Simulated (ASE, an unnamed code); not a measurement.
SrCl2 (fluorite type), cell Sr32Cl64, begun in the crystal structure [in the CHGNet run: it stayed crystalline; mean temperature 300 K (target 300 K); density 2.93 g/cm³, volume +6 % from the start crystal's], 300 K. 6 frames were taken from MD with the machine-learned potential CHGNet 0.3.0 (ASE) and computed both with PBE (unnamed code) and with the machine-learned potential CHGNet 0.3.0.

- plane-wave cutoff = 420 eV
- k-points = Γ only
- Fermi-Dirac width = 0.026 eV
- spin = not polarised; no spin-orbit coupling

The cell was prepared with CHGNet: settle: 800 steps of 2.0 fs, 300 K, Langevin with a Berendsen-type barostat every 10 steps; hold: 300 steps, 300 K, NVT (Langevin) at the mean cell. A crystal that survives a few picoseconds in a small periodic cell needn't be the stable phase at this temperature. On the run's last frame a denser k-mesh moved the forces by 0.003 eV/Å rms, the static pressure by -0.05 GPa and the free energy by -3 meV/atom, which is about how far such values are converged.

Problem. Is the potential accurate for this state? Give its errors.

Solution. 
| Property | Result |
|---|---|
| rms force component in DFT | 0.30 eV/Å |
| rms force difference, CHGNet less DFT | 0.062 eV/Å |
| relative force difference | 20 % |
| slope of CHGNet against DFT forces | 0.83 |
| rms difference of relative energies | 0.7 meV/atom |
| spread of DFT energies over the frames | 1.5 meV/atom |
| static pressure, CHGNet less DFT | -0.22 GPa |
| force difference by element | Cl 0.058, Sr 0.070 eV/Å |
Forces are off by 20 % of their rms size. The potential was trained on another code's PBE and PBE+U relaxation paths of database crystals (MPtrj), so part of the difference may be that of settings. The k-mesh explains little of the force difference: a denser one moves the DFT forces of one frame by 0.003 eV/Å rms and its pressure by -0.05 GPa.
